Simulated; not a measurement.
```xyz
40
Lattice="3.4162 0.0000 0.0000 0.0000 3.4162 0.0000 0.0000 0.0000 48.6240" Properties=species:S:1:pos:R:3 pbc="T T T"
Ca     0.0000     0.0000     0.0040
O      1.7081     1.7081    -0.0147
Ca     1.7081     1.7081     2.4222
O      0.0000     0.0000     2.4272
Ca     0.0000     0.0000     4.8378
O      1.7081     1.7081     4.8365
Ca     1.7081     1.7081     7.2529
O      0.0000     0.0000     7.2533
Ca     0.0000     0.0000     9.6683
O      1.7081     1.7081     9.6683
Ca     1.7081     1.7081    12.0837
O      0.0000     0.0000    12.0837
Ca     0.0000     0.0000    14.4990
O      1.7081     1.7081    14.4990
Ca     1.7081     1.7081    16.9144
O      0.0000     0.0000    16.9144
Ca     0.0000     0.0000    19.3298
O      1.7081     1.7081    19.3298
Ca     1.7081     1.7081    21.7452
O      0.0000     0.0000    21.7452
Ca     0.0000     0.0000    24.1605
O      1.7081     1.7081    24.1606
Ca     1.7081     1.7081    26.5759
O      0.0000     0.0000    26.5756
Ca     0.0000     0.0000    28.9910
O      1.7081     1.7081    28.9924
Ca     1.7081     1.7081    31.4067
O      0.0000     0.0000    31.4016
Ca     0.0000     0.0000    33.8248
O      1.7081     1.7081    33.8436
Y      1.7081     1.7081    36.2911
N      0.0000     0.0000    36.3096
Y      0.0000     0.0000    38.7524
N      1.7081     1.7081    38.7460
Y      1.7081     1.7081    41.2264
N      0.0000     0.0000    41.2264
Y      0.0000     0.0000    43.7004
N      1.7081     1.7081    43.7068
Y      1.7081     1.7081    46.1617
N      0.0000     0.0000    46.1432
```

Values marked by level come from PBE (plane waves to 420 eV, PAW); r2SCAN (plane waves to 500 eV, PAW); HSE06 (plane waves to 420 eV, PAW). Geometries and values that name no level are of the first. Scalar-relativistic, without spin–orbit coupling; PBE gaps are too small against experiment. Its k-point mesh 9×9×1, Fermi–Dirac width 0.01 eV. HSE06 ran on meshes of its own (6×6×4); its edges and gaps are taken over the mesh and over extra points off it, mostly where PBE has its edges.

Task: This cell holds two materials in layers. Name them, and give its gap and band alignment.

Result: A (001) superlattice of 15 layers of CaO and 5 of YN (both in the rock salt type), in-plane lattice that of CaO; the cell holds Ca15O15Y5N5. Offsets are the edge of YN less that of CaO.
```
Item                                                                                  Result
---------------------------------------------------------------------  ---------------------
strain of bulk YN held on this lattice, in plane and along the normal  -1.53 %, then +0.82 %
PBE gap of the superlattice over the mesh and listed points off it                   0.34 eV
r2SCAN gap of the superlattice over the mesh and listed points off it                0.73 eV
valence offset, YN less CaO (PBE)                                                   +2.05 eV
conduction offset, YN less CaO (PBE)                                                -1.49 eV
alignment (PBE)                                                          type I (straddling)
valence offset, YN less CaO (HSE06 edges on the PBE line-up)                        +2.48 eV
conduction offset, YN less CaO (HSE06 edges on the PBE line-up)                     -1.81 eV
alignment (HSE06 edges on the PBE line-up)                               type I (straddling)
valence offset (r2SCAN)                                                             +2.21 eV
conduction offset (r2SCAN)                                                          -1.50 eV
alignment (r2SCAN)                                                       type I (straddling)
```
